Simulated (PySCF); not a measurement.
PySCF 2.14.0, unrestricted R2SCAN/def2-svp, df: Fe(OH)(fmdH)(NH3)2 ([NH3]->[Fe]1(<-[NH3])([OH])[NH]C=[NH]->1), charge 0, multiplicity 5, 17 atoms. The geometry is a generated start, not checked to be a minimum at this level.

```json
{
  "task": "energy",
  "method": "r2scan",
  "basis": "def2-svp",
  "two_electron_scheme": "density fitting",
  "mol.max_memory": "3000 MB",
  "mf.max_cycle": "100",
  "mf.conv_tol": "1e-09 (default)",
  "mf.grids.level": "3 (default)",
  "basis_functions": "165",
  "grid_points": "202792"
}
```

```xyz
17

Fe     0.6220     0.0272     0.0393
O      2.4594     0.4000     0.3870
H      3.2795     0.7659     0.7060
C     -1.1767     1.3590     1.4692
N     -0.9468     0.0961     1.7382
N     -0.9115     1.7981     0.2636
H     -1.6147     2.0306     2.2331
H     -1.1578    -0.1562     2.6954
H     -1.0813     2.7925     0.1553
N      0.3015    -2.4357     0.0639
H     -0.1097    -2.9327    -0.7153
H     -0.3135    -2.5170     0.8647
H      1.1882    -2.8652     0.2938
N     -0.0419     0.2961    -2.3309
H     -0.7244     1.0119    -2.0960
H     -0.4826    -0.4005    -2.9171
H      0.7104     0.7298    -2.8501
```

Charge 0 and multiplicity 5 are set for this test and not shown to be the ground state.

With the defaults (mf.DIIS = CDIIS, mf.diis_space = 8, mf.level_shift = 0, mf.damp = 0, mf.diis_start_cycle = 1, mf.init_guess = minao) it converges in 35 Fock builds. One run each on 2 threads, 1 BLAS thread, with these changes:
- mf.level_shift = 0.1 Hartree
- mf.level_shift = 1 Hartree
- mf.damp = 0.3, mf.diis_start_cycle = 4
- mf.diis_space = 12
- mf.diis_space = 20
- mf.damp = 0.7, mf.diis_start_cycle = 8
- mf.init_guess = huckel
- mf.DIIS = EDIIS
- mf.diis_space = 3

**Question.** Which of these changes keep the SCF from converging, or lead it to another solution?

**Answer.** No convergence: mf.DIIS = EDIIS; mf.diis_space = 3; mf.level_shift = 1 Hartree (the run ends without SCF convergence in 100 cycles). The rest reach the solution of the defaults.

| setting | Fock builds | end |
|---|---|---|
| mf.init_guess = huckel | 30 | same solution |
| the defaults | 35 | same solution |
| mf.damp = 0.7, mf.diis_start_cycle = 8 | 39 | same solution |
| mf.diis_space = 12 | 39 | same solution |
| mf.damp = 0.3, mf.diis_start_cycle = 4 | 42 | same solution |
| mf.level_shift = 0.1 Hartree | 47 | same solution |
| mf.diis_space = 20 | 71 | same solution |
| mf.DIIS = EDIIS | 101 | no convergence |
| mf.diis_space = 3 | 101 | no convergence |
| mf.level_shift = 1 Hartree | 101 | no convergence |

3 further runs of the study ended by our limits or in an error and are left out.
